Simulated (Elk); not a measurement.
Elk run on KCl (Fm-3m, 2 atoms in the cell): self-consistent single point.

Method of the run: PBEsol, all-electron FP-LAPW, Elk's shipped species files, APW+lo basis with extra local orbitals in Elk.

The change in words: lattice scaled by 0.98. Reference geometry:
```
KCl
1.0
    0.00000     3.14187     3.14187
    3.14187     0.00000     3.14187
    3.14187     3.14187     0.00000
K Cl
1 1
Cartesian
  0.00000   0.00000   0.00000
  3.14187   3.14187   3.14187
```

Reference input (self-consistent single point, DFT, PBEsol, all-electron FP-LAPW, Elk's shipped species files, APW+lo basis with extra local orbitals): xctype = 22; rgkmax = 7.5; stype = 3; swidth = 0.000367493 Ha; ngridk = 5 5 5; tforce = true; gmaxvr = 18 1/bohr; lmaxapw = 10; lmaxo = 8; nxlo = 2; lorbcnd = true; lradstp = 2. This run's input differs from it in these lines:

```diff
@@ -43,5 +43,5 @@
 avec
-    0.0000000000    5.9372738192    5.9372738192
-    5.9372738192    0.0000000000    5.9372738192
-    5.9372738192    5.9372738192    0.0000000000
+    0.0000000000    5.8185290987    5.8185290987
+    5.8185290987    0.0000000000    5.8185290987
+    5.8185290987    5.8185290987    0.0000000000
```

Log, with long lists cut:

```
│ Self-consistent loop started │
│ Loop number : 1 │
 total energy                :     -1066.78823585
│ Loop number : 2 │
 total energy                :     -1066.73461440
RMS change in Kohn-Sham potential (target) :   0.2692637297     (  0.1000000000E-05)
Absolute change in total energy (target)   :   0.5362145389E-01 (  0.1000000000E-03)
│ Loop number : 3 │
 total energy                :     -1066.05301646
RMS change in Kohn-Sham potential (target) :   0.2288079854     (  0.1000000000E-05)
Absolute change in total energy (target)   :   0.6950033058     (  0.1000000000E-03)
│ Loop number : 4 │
   [... lines left out ...]
Absolute change in total energy (target)   :   0.5157086564E-03 (  0.1000000000E-03)
│ Loop number : 13 │
 total energy                :     -1062.29857043
RMS change in Kohn-Sham potential (target) :   0.1162233108E-06 (  0.1000000000E-05)
Absolute change in total energy (target)   :   0.1418490735E-03 (  0.1000000000E-03)
│ Loop number : 14 │
 total energy                :     -1062.29856720
RMS change in Kohn-Sham potential (target) :   0.2919227728E-07 (  0.1000000000E-05)
Absolute change in total energy (target)   :   0.3869001830E-04 (  0.1000000000E-03)
Convergence targets achieved

│ Loop number : 15 │

Energies :
 Fermi                       :    -0.592299651653E-02
 total energy                :     -1062.29856717

Density of states at Fermi energy :   0.2721511013E-06
 (states/Hartree/unit cell)

Estimated indirect band gap :   0.1928901649
 from k-point      1 to k-point      1
Estimated direct band gap   :   0.1928901649
 at k-point      1

Charges :
 core                        :    20.00000000
 valence                     :    16.00000000
 interstitial                :    2.724468999
 muffin-tins (core leakage)
  species :    1 (K)
   atom    1                 :    17.60102456     (  0.1165276338E-06)
  species :    2 (Cl)
   atom    1                 :    15.67450644     (  0.1582103612E-04)
 total in muffin-tins        :    33.27553100
   [... lines left out ...]
   total force               :    -0.00000000   -0.00000000    0.00000000
   total magnitude           :     0.00000000
 species :    2 (Cl)
  atom :    1
   Hellmann-Feynman          :     0.00000000   -0.00000000    0.00000000
   IBS                       :    -0.00000000    0.00000000   -0.00000000
   total force               :     0.00000000    0.00000000    0.00000000
   total magnitude           :     0.00000000
```

The run converged in 15 iterations. The count includes the last loop, which Elk runs after its targets are met. Against the reference run the free energy rises by 3.8 meV/atom and the gap on the mesh goes from 5.049 to 5.249 eV.

The starting cell comes from a database of computed structures (which also holds hypothetical and non-ambient phases and stackings), without a prior relaxation at this level. For this run, on top of that: lattice scaled by 0.98. Values depend on the basis (sphere radii, cutoffs, local orbitals), which need not be converged.
